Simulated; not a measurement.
Adsorption energy and surface dipole of F on the 1x1 (001) surface of C54 TiSi2 (cut with top plane 2 Si + Ti), one in a 1x1 cell, started at the site 'hollow Si-Si-Ti #2', worked from the runs' numbers; total energies count from the potentials' own zero.

Host crystal: C54 TiSi2, a metal or without a clear band gap (PBE).

Computed with PBE (plane waves to 420 eV, PAW).

Slab: 13 atoms, 6.4 Å thick at the start under the adsorbate (thin: gaps and levels are the slab's own); k 8x8x1, smearing 0.1 eV, dipole-corrected; 6 atoms held, the rest relaxed; no symmetry held; no spin, no spin-orbit, no U, no dispersion correction. At the end it is bonded to Ti. In PBE it is, or lies within 0.03 eV of, the lowest of the starts that converged.

```tsv
quantity	value
slab with the adsorbate	-15897.094 eV
clean slab, same cell and mesh	-15087.087 eV
reference, ½ F2(g)	-805.593 eV
area of the cell	19.88 Å²
change of the step from the bottom to the top vacuum level	2.298 eV
```

**Question.** What is the adsorption energy against this reference?

**Answer.** E(slab + adsorbate) − E(slab) − E(reference) = -4.41 eV, so in this state the adsorbate is more stable than in the reference, at a coverage of 5.03 a nm².

**Question.** What dipole does adsorption add to the slab along the outward normal (Helmholtz relation, ε₀ = 0.005526 e/(V·Å))?

**Answer.** p = −ε₀·A·ΔV = -0.252 e·Å = -1.21 D; its negative end points to the vacuum, which raises the vacuum level.
